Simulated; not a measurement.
The reference is ZrSe2 in the CdI2 type structure (space group P-3m1, No. 164; a = 3.660 Å, c = 5.841 Å; layered, stacked along the Cartesian z axis; relaxed with 0.1 eV smearing).

Method: PBEsol-D3(BJ)/PAW, no SOC.

For the base:

```
Quantity   Result
--------  -------
Pressure  0.0 GPa
Band gap     zero
```

Perturbation: an isotropic linear strain of −1.72 %; the atoms relax in the strained cell.

Task: What does the calculation give for the energy relative to the base, largest internal atomic displacement, pressure and band gap after the change?

Result: The energy (electronic free energy, with the smearing term) increases by 9.5 meV/atom; the largest internal atomic displacement is 0.046 Å; the pressure (mean of the normal stresses, compression positive) goes from zero to 2.8 GPa; the band gap stays zero.

No phonon test of stability was made. All final runs are without spin polarisation. Real ZrSe2 is a semiconductor: the zero gap, with overlapping bands, is a failure of this level of theory at its own relaxed cell, which is clearly smaller than the measured one both in the layer plane and along the stacking axis.
